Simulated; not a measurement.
The reference is PtS2 in the CdI2 type structure (space group P-3m1, No. 164; a = 3.584 Å, c = 4.657 Å; layered, stacked along the Cartesian z axis). Axes: x lies along a and z along c of the hexagonal cell.

Method: plane-wave PAW DFT at the PBE-D3(BJ) level (unnamed code 420 eV), no SOC. At this level the layers relax much closer together than in real PtS2, and the bands overlap, where the real crystal is a semiconductor.

The change: an isotropic linear strain of −1.00 %; the atoms relax in the strained cell.

Question: Predict the stress tensor and what it implies for the stiffness.

Answer: Stress of the strained cell less that of the base (GPa, compression positive):
```
    3.5     0.0     0.0
    0.0     3.5     0.0
    0.0     0.0     1.2
```

Then B = −ΔP/(ΔV/V₀) with ΔV/V₀ = -0.0297 gives secant stiffness values (nonlinear terms included at this strain): B (at held cell shape, above the free-shape value) ≈ 91 GPa.

As a check, the harmonic strain energy −½ V₀ Δσ:ε is 4.4 meV/atom; the computed energy rise is 4.2 meV/atom.

The stiffness is that of this over-bound cell and is likely too high for real PtS2, above all across the layers. Stability against distortions was not tested. All final runs are without spin polarisation.
